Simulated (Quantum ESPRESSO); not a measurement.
# Convergence study of shifted k-point meshes for Ge (Imma, 2 atoms in the cell)

```xyz
2
Lattice="2.5668 2.5668 1.3932 -2.5668 2.5668 1.3932 -2.5668 -2.5668 1.3932" Properties=species:S:1:pos:R:3 pbc="T T T"
Ge     0.0000    -2.5668     0.7466
Ge     0.0000     0.0000     1.3932
```

Method of the run: PBE, PSlibrary PAW (PBE) pseudopotentials (plane waves; Quantum ESPRESSO).

Base settings: ecutwfc = 30 Ry; ecutrho = 180 Ry; occupations = smearing; smearing = fermi-dirac; degauss = 0.0073499 Ry; potentials = {Ge: Ge.pbe-n-kjpaw_psl.1.0.0.UPF}; K_POINTS = automatic 11 11 11 0 0 0; conv_thr = 1e-09 Ry; mixing_beta = 0.5.

Only quantities that move along the ladder and can be compared are tabulated.

The count of work is k-points × plane waves × bands × iterations; it is no time. Core times come from one kind of shared machine, to one figure; runs under 30 s give none.

The starting cell comes from a database of computed structures (which also holds hypothetical and non-ambient phases and stackings), without a prior relaxation at this level. Its lattice was rescaled by up to half a per cent. One atom was moved a little off its site on purpose.

Steps (K_POINTS): automatic 2 2 2 1 1 1; automatic 3 3 3 1 1 1; automatic 4 4 4 1 1 1; automatic 6 6 6 1 1 1; automatic 8 8 8 1 1 1; automatic 10 10 10 1 1 1; automatic 13 13 13 1 1 1; automatic 16 16 16 1 1 1; automatic 19 19 19 1 1 1; automatic 23 23 23 1 1 1; automatic 39 39 39 1 1 1.

Problem. What is the coarsest K_POINTS that holds the forces within 0.005 eV/Å of the last step, with all finer ones?

Solution. automatic 8 8 8 1 1 1, at 0.010 of the last step's count of work; the step before is off by 0.006 eV/Å.

Problem. What is the coarsest K_POINTS that holds the free energy within 1 meV/atom of the last step, with all finer ones?

Solution. automatic 16 16 16 1 1 1, at 0.077 of the last step's count of work and about 0.1 of the last step's time; the step before is off by 1.1 meV/atom.

Problem. What is the coarsest K_POINTS that holds the pressure within 0.1 GPa of the last step, with all finer ones?

Solution. automatic 10 10 10 1 1 1, at 0.021 of the last step's count of work; the step before is off by 0.18 GPa.

| K_POINTS | free energy less the last step's (meV/atom) | pressure (GPa) | largest difference of a force vector from the last step's (eV/Å) | count of work / last | core time / last (rough) |
|---|---|---|---|---|---|
| automatic 2 2 2 1 1 1 | -912.24 | -4.14 | 0.020 | 0.00042 | – |
| automatic 3 3 3 1 1 1 | 7.06 | 4.14 | 0.031 | 0.0010 | – |
| automatic 4 4 4 1 1 1 | 90.54 | 4.24 | 0.010 | 0.0021 | – |
| automatic 6 6 6 1 1 1 | 5.24 | 3.82 | 0.006 | 0.0056 | – |
| automatic 8 8 8 1 1 1 | -0.06 | 4.14 | 0.001 | 0.010 | – |
| automatic 10 10 10 1 1 1 | 1.51 | 4.04 | 0.003 | 0.021 | – |
| automatic 13 13 13 1 1 1 | -1.12 | 3.92 | 0.003 | 0.043 | – |
| automatic 16 16 16 1 1 1 | -0.83 | 3.96 | 0.001 | 0.077 | 0.1 |
| automatic 19 19 19 1 1 1 | -0.14 | 3.94 | 0.000 | 0.12 | 0.2 |
| automatic 23 23 23 1 1 1 | -0.16 | 3.95 | 0.000 | 0.22 | 0.3 |
| automatic 39 39 39 1 1 1 | 0.00 | 3.96 | 0.000 | 1.0 | 1 |
